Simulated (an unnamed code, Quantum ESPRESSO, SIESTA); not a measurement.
# One structure in several programs: NiO (P1, 4 atoms in the cell)

Self-consistent single point, at a second geometry (atoms moved at random). First geometry:

```
CELL_PARAMETERS angstrom
      4.18000     2.09000     2.09000
      2.09000     4.18000     2.09000
      2.09000     2.09000     4.18000
ATOMIC_POSITIONS crystal
  Ni 0.00000 0.00000 0.00000
  Ni 0.50000 0.50000 0.50000
  O  0.25000 0.25000 0.25000
  O  0.75000 0.75000 0.75000
```
Moments meant for the start (each program seeds them in its own way; μB, in the order of the atoms Ni Ni O O): 2.0 -2.0 0.0 0.0.

Second geometry:
```xyz
4
Lattice="4.1800 2.0900 2.0900 2.0900 4.1800 2.0900 2.0900 2.0900 4.1800" Properties=species:S:1:pos:R:3 pbc="T T T"
Ni     0.0285    -0.0009    -0.0107
Ni     4.1397     4.1392     4.1539
O      2.0384     2.1812     2.0710
O      6.3335     6.2206     6.3259
```
Moments meant for the start (each program seeds them in its own way; μB, in the order of the atoms Ni Ni O O): 2.0 -2.0 0.0 0.0.

Shared settings, as the unnamed code writes them: kpoints.mp_grid.grid = 6 6 6; scf.occupations.method = fermi_dirac; scf.occupations.width = 0.02 eV. Potentials and cutoffs stand in the table.

```tsv
code	model	ΔF from the first geometry (meV/atom)	pressure (GPa)	largest force (eV/Å)	gap on the mesh (eV)	cutoff
unnamed code	PBE, default PAW files	20.6	2.39	0.898	–	420 eV
Quantum ESPRESSO	PBE, PSlibrary PAW (PBE) pseudopotentials	21.1	3.55	0.916	0.580	55 Ry
SIESTA	GGA PBE, numerical atomic orbitals DZP, PseudoDojo PBE standard norm-conserving potentials (rewritten from UPF to PSML)	24.3	-3.36	0.997	0.615	grid 400 Ry
```

Size of the force on each atom (eV/Å): Sizes of forces hide their directions.

```tsv
code	Ni1	Ni2	O3	O4
unnamed code	0.402	0.898	0.458	0.617
Quantum ESPRESSO	0.404	0.916	0.471	0.634
SIESTA	0.450	0.997	0.564	0.727
```

A dash marks a value that a program does not give, or that is left out as unsure.

No gap is tabulated for the unnamed code: it is not read from that output, or partly filled or unconverged empty levels leave it unsure.

Gaps are read on the mesh.

On the unnamed code's run: the magnetic order is the one reached from the typed start; others were not searched systematically.

The spread over the programs that give each value: ΔF from the first geometry within 3.7 meV/atom; pressure within 6.91 GPa; largest force within 0.099 eV/Å; gap on the mesh within 0.035 eV.

SIESTA uses small atom-centred bases, whose incompleteness enters pressures, forces and empty levels differently from a plane-wave cutoff. The unnamed code's pressure is given at a fixed set of plane waves, as the other plane-wave codes print theirs; with its correction for the finite basis it is 3.12 GPa (the shift of 0.73 GPa shows how far the cutoff is from converged). In the pressure, SIESTA (by 6.34) lies more than 1 GPa from the median of the plane-wave programs. In the force vectors, SIESTA (by 0.114) lies more than 0.08 eV/Å from the median of the plane-wave programs.

The shared mesh is coarse (it stands for a supercell whose shortest vector is 18 Å), so the values are not converged in it.

The starting cell has typed, rounded lattice constants, without a prior relaxation at this level. For this run, on top of that: atoms moved at random.

Keys are those of the unnamed code.
